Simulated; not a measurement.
```xyz
20
Lattice="3.2174 0.0000 0.0000 -1.6087 2.7863 0.0000 0.0000 0.0000 26.2340" Properties=species:S:1:pos:R:3 pbc="T T T"
Ga     0.0000     0.0000    -0.0010
N      0.0000     0.0000     1.9712
Ga     0.0000     3.7151     2.6196
N      0.0000     3.7151     4.5935
Ga     0.0000     1.8575     5.2462
N      0.0000     1.8575     7.2183
Ga     0.0000     3.7151     7.8685
N      0.0000     3.7151     9.8406
Ga     0.0000     1.8575    10.4911
N      0.0000     1.8575    12.4634
Ga     0.0000     3.7151    13.1120
N      0.0000     3.7151    15.0858
Ga     0.0000     0.0000    15.7386
N      0.0000     0.0000    17.7108
Ga     0.0000     3.7151    18.3592
N      0.0000     3.7151    20.3330
Ga     0.0000     1.8575    20.9858
N      0.0000     1.8575    22.9580
Ga     0.0000     3.7151    23.6064
N      0.0000     3.7151    25.5803
```

Level of theory: PBE (plane waves to 420 eV, PAW). Spin–orbit coupling is left out; PBE gaps are too small against experiment. Its k-point mesh 9×9×2, Fermi–Dirac width 0.01 eV.

Problem. Which polytype is this, and how does it compare with the cubic form?

Solution. GaN 10H (hchhhchchc), stacking ACBCBCACBC, hexagonality 60 %, space group P3m1 (a stacking that need not occur in nature); -3.4 meV/atom against 3C, layer spacing over a = 0.8154 (ideal 0.8165).
